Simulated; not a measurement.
For NiTe (P6₃/mmc, No. 194; start mp-203), PBE (PAW) gives:

lattice parameter a: 4.030 Å
lattice parameter c: 5.291 Å

Q: What does PBE-D3(BJ) (PAW) give for the same quantities?

A: 
- lattice constant a: 3.976 Å (drops by 1.3 %)
- lattice parameter c: 5.231 Å (decreases by 1.1 %)

Changes are worked out from the printed values.

Unless a cell is named, each level is at its own relaxed cell (PBE 18.60, PBE-D3(BJ) 17.91 Å³/atom).

The crystal itself was run without spin with PBE, PBE-D3(BJ).

Caveats: the relaxation could not lower the start's symmetry, so the cell can be a saddle point above a distorted one (PBE, PBE-D3(BJ)). The program's density-functional and Hartree–Fock values are scalar-relativistic unless marked +SOC, with PAW data made under PBE.

A start named mp-… is a Materials Project structure, which can be a computed phase never made.
